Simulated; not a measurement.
Consider a (001) superlattice of 6 double layers of GaN and 6 of ZnO (both in the zinc blende type), in-plane lattice that of ZnO; at each interface one plane holds the two anions half and half, in a 1x2 pattern; the cell holds O12N12Ga12Zn12 (GaN and ZnO held in this type, which need not be the stable form). Offsets are the edge of ZnO less that of GaN.

Levels used, each named beside its values: PBE (plane waves to 420 eV, PAW); HSE06 (plane waves to 420 eV, PAW). Geometries and values that name no level are of the first. Scalar-relativistic, without spin–orbit coupling; PBE gaps are too small against experiment. Its k-point mesh 7×4×1, Fermi–Dirac width 0.01 eV. HSE06 ran on meshes of its own (6×6×5, 6×6×4); its edges and gaps are taken over the mesh and over extra points off it, mostly where PBE has its edges. The superlattice's highest filled state is bound to the interface, mostly on N next to Zn, and lies above the valence states of the layers, so its gap doesn't follow from the band alignment alone.

Predict its period, gap and band alignment.


```
Property                                                                                Value
----------------------------------------------------------------------  ---------------------
period                                                                                27.32 Å
in-plane lattice vector                                                               3.266 Å
strain of bulk GaN held on this lattice, in plane and along the normal  +1.53 %, then -1.61 %
PBE gap of the superlattice over the mesh and listed points off it                    0.12 eV
valence offset, ZnO less GaN (PBE)                                                   -0.05 eV
valence offset, ZnO less GaN (HSE06 edges on the PBE line-up)                        -0.49 eV
```
